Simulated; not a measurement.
A working input for LiF (Fm-3m, 2 atoms in the cell) (DFT, PBE, plane waves, PAW files):

Input:
```yaml
crystal:
  lattice:
    - [0.000000, 1.996185, 1.996185]
    - [1.996185, 0.000000, 1.996185]
    - [1.996185, 1.996185, 0.000000]
  atoms:
    - { symbol: Li, position_ang: [0.000000, 0.000000, 0.000000] }
    - { symbol: F, position_ang: [1.996185, 1.996185, 1.996185] }
basis:
  ecutwfc: 30.9 Ry
kpoints:
  mp_grid:
    grid: [14, 14, 14]
hamiltonian:
  xc: pbe
  pseudopotentials:
    paw: { folder: ./paw }
    kind: paw
scf:
  occupations:
    method: fixed
output:
  forces: true
  eigenvalues: true
  stress: true
```

The run converged in 7 iterations: free energy E − TS (on the zero of these files) -1016.1649 eV; top of the valence band (on the code's own zero) 1.18 eV; gap on the k-point mesh 9.33 eV; pressure 4.19 GPa. Each of these slips is then made, one at a time:

(1)
```diff
-    - { symbol: Li, position_ang: [0.000000, 0.000000, 0.000000] }
-    - { symbol: F, position_ang: [1.996185, 1.996185, 1.996185] }
+    - { symbol: Li, position: [0.000000, 0.000000, 0.000000] }
+    - { symbol: F, position: [1.996185, 1.996185, 1.996185] }
```

(2)
```diff
+  hubbard:
+    sites:
+      - { species: Ni, l: d, u_eff: 4.0 }
+    projectors: ortho-atomic
```

(3)
```diff
+  max_iter: 40
+  convergence:
+    dr2_threshold: 1.0e-22 eV
```

Q: How does each altered input end?

A: 
(1) Fractional and Cartesian coordinates mixed up. The run converged in 7 iterations without an error; against the sound input the free energy goes up by 5400 eV/atom, the pressure goes from 4.19 to 38510 GPa, the largest force goes from 0.000 to 434500 eV/Å and no clean gap remains on the mesh (levels overlap or are partly filled), against 9.33 eV before. The full log also holds (shortened here): “WARN: iter 1: σ=0 fill of 5 bands saw a band overlap (occupied 10.8064 eV > unoccupied 8.9423 eV) — on an unconverged iterate often a transient of an (band_overlap_at_count)”.

(2) A Hubbard U for an element that is not in the cell. The program stopped before any SCF iteration, with the message: Error: inconsistent input (hamiltonian.hubbard.sites[].species, crystal.atoms): hamiltonian.hubbard: Ni is not a species of this cell.

(3) A threshold far tighter than needed, beside a limit on iterations. The run converged in 12 iterations, and against the sound input the free energy stays essentially unchanged (within 1 meV/atom), the pressure stays at 4.19 GPa and the gap on the mesh stays at 9.334 eV. It cost iterations: the sound input took 7.

The starting cell comes from a database of computed structures (which also holds hypothetical and non-ambient phases and stackings), without a prior relaxation at this level. Its lattice was rescaled by a random factor within 2.5 % of one. In the base run, with a pressure of about 4 GPa the cell is away from its equilibrium volume at this level. The program's pressure includes its estimate of the finite-basis (Pulay) stress.

Left out of this page: 4 runs of the series outside the window shown, repeating another row's setting, or not comparable.
